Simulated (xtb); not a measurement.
xtb 6.7.1, GFN1-xTB: FC1=[C]C(F)(F)C(F)(F)C1(F)F, charge 0, multiplicity 2, 12 atoms. The geometry is a generated start, not checked to be a minimum at this level.

```json
{
  "method": "GFN1-xTB",
  "--acc": "1 (default)",
  "--etemp (K)": "300 (default)",
  "detailed input (--input)": "none: ANC optimiser, Lindh (1995) Hessian, microcycle=20, maxdispl=1.0, hlow=0.01 (default)",
  "basis_functions": "48",
  "valence_electrons": "69"
}
```

```xyz
12

F      2.5516    -1.0007     0.4315
C      1.2781    -0.7225     0.3279
C      0.2197    -1.4442     0.5914
C     -1.0765    -0.7668     0.3882
F     -1.9989    -1.4703    -0.2775
F     -1.6497    -0.3695     1.5397
C     -0.6485     0.5191    -0.4543
F     -1.3644     1.5962    -0.1310
F     -0.8454     0.2768    -1.7567
C      0.8796     0.6898    -0.1726
F      1.5585     1.0732    -1.2601
F      1.0960     1.6190     0.7734
```

Charge 0 and multiplicity 2 are set for this test and not shown to be the ground state. GFN-xTB has no spin term: --uhf 1 sets the occupations alone.

The structure is relaxed from this start with --opt LEVEL for the levels crude, sloppy, loose, lax, normal, tight, vtight, extreme, once each. Up to the end of the extreme run atoms move by at most 0.39 Å along an axis.

Task: Choose the cheapest level whose final energy lies within 1 meV of that of extreme.

Result: normal: 19 cycles against 24, ending 0.090 meV above.

| level | cycles | energy above the extreme run (meV) | gradient norm (eV/Å) |
|---|---|---|---|
| crude | 3 | 9.1 | 0.11 |
| sloppy | 4 | 8.3 | 0.086 |
| loose | 4 | 8.3 | 0.086 |
| lax | 10 | 2.4 | 0.058 |
| normal | 19 | 0.090 | 0.019 |
| tight | 23 | under 0.01 | 0.0036 |
| vtight | 23 | under 0.01 | 0.0036 |
| extreme | 24 | — | 0.0024 |
